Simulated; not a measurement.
Consider a (001) superlattice of 1 double layers of GaSb and 3 of InAs (both in the zinc blende type), in-plane lattice that of GaSb; the cell holds Ga1Sb1In3As3; its two interfaces are unlike, and offsets are their mean.

All values below come from PBE (plane waves to 420 eV, PAW). Spin–orbit coupling is left out; with elements this heavy it can move edges by tenths of an eV. Its k-point mesh 7×7×3, Fermi–Dirac width 0.01 eV.

Question: Predict its period and gap.

Answer: 
- period = 12.34 Å
- in-plane lattice vector = 4.400 Å
- strain of bulk InAs held on this lattice, in plane and along the normal = +0.57 %, then -0.71 %
- PBE gap of the superlattice over the mesh and a few points off it = 0.05 eV. The highest filled state found lies at the mesh point next to Γ and the lowest empty one at Γ, so a finer mesh may shrink or close this gap. PBE also closes the gap of bulk InAs, so the value is no guide to the real superlattice's gap.
